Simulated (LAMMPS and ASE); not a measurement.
Interatomic potentials scored against PBE on 6 thermal frames of a melt or glass made from Ag (fcc), 32 atoms, from CHGNet MD at 1330 K and 0 GPa (started from the melt; by its diffusion the run was liquid).

Reference: DFT, PBE, plane waves, the unnamed code's default PAW set, run with the unnamed code at one k-point, whose own sampling error enters the misses (most for metals); rms force 0.64 eV/Å, static pressure -2.0 GPa, which carries the basis error of a finite cutoff. Potentials ran in LAMMPS and ASE. The frames were drawn by CHGNet 0.3.0, which favours it. The MPtrj networks were trained on PBE and PBE+U, and their training set holds relaxations of crystals, many of these compositions among them. Potentials trained on another functional, or fitted to measurement, also carry the gap between that and the reference.

- MEAM library.meam-Ag: classical MD, LAMMPS pair style meam, file library.meam (library.meam-Ag)
- EMT: effective-medium theory as shipped with ASE
- SevenNet-l3i5: SevenNet-l3i5, trained on MPtrj
- EAM-type universal-3 set of Foiles, Baskes and Daw: classical MD, LAMMPS pair style eam, the elements' _u3.eam files (universal-3 set of Foiles, Baskes and Daw)
- SevenNet-0: SevenNet-0, trained on MPtrj
- CHGNet 0.3.0: CHGNet 0.3.0, trained on MPtrj (PBE and PBE+U)
- CHGNet r2SCAN: CHGNet transfer-learned on r2SCAN data
- fitted Lennard-Jones: Lennard-Jones 12-6 pair potential, with sigma and epsilon fitted to these very forces

**Question.** Which of these can stand in for the reference forces here, and which do worse than predicting no force at all?

**Answer.** Best of all: SevenNet-l3i5, 10 % of the rms force. Best of those that run as cheap classical or fitted potentials: fitted Lennard-Jones, 16 %. Within 20 %: SevenNet-l3i5, EAM-type universal-3 set of Foiles, Baskes and Daw, SevenNet-0, CHGNet 0.3.0, fitted Lennard-Jones. Worse than zero force: none. All, as per cent of the rms force: SevenNet-l3i5 10, SevenNet-0 13, CHGNet 0.3.0 15, fitted Lennard-Jones 16, EAM-type universal-3 set of Foiles, Baskes and Daw 16, EMT 23, CHGNet r2SCAN 30, MEAM library.meam-Ag 95.

Caution: the potential MEAM library.meam-Ag is a first-neighbour MEAM set with a 4 Å cutoff, used here without a parameter file and away from the static properties it was fitted to.
